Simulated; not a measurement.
# Smallest direct gap on the k points sampled of SnS (Cmcm, No. 63, 4 atoms in the cell; start mp-559676; a measured phase of this formula has another space group) at several levels of theory

No measured value is used here.

All levels are at the cell relaxed with PBEsol (23.04 Å³/atom).

**Question.** Put these levels in order of the smallest direct gap on the k points sampled that they give for SnS (Cmcm, No. 63, 4 atoms in the cell; start mp-559676; a measured phase of this formula has another space group), smallest first: HSE06, PBE0, PBEsol.

**Answer.** PBEsol (0.89 eV), HSE06 (1.00 eV), PBE0 (1.54 eV)

At these levels the smallest gap is indirect and lower: PBE0 0.94, HSE06 0.41, PBEsol 0.02 eV. Computed values are for a static lattice. Levels without +SOC have no spin–orbit coupling; where heavier elements are present it shifts gaps, mostly down, and can invert bands.  PBEsol: the relaxation could not lower the start's symmetry, so the cell can be a saddle point above a distorted one. Cutoffs and k meshes differ between the levels (self-consistent meshes: 10×10×8 for PBEsol, 6×6×6 for the hybrids). The sampled points can miss the true smallest direct gap by different amounts, so the small step from PBEsol to HSE06 does not measure how far the hybrid opens the direct gap. The program's density-functional and Hartree–Fock values are scalar-relativistic unless marked +SOC, with PAW data made under PBE.

A start named mp-… is a Materials Project structure, which need not be a measured phase.
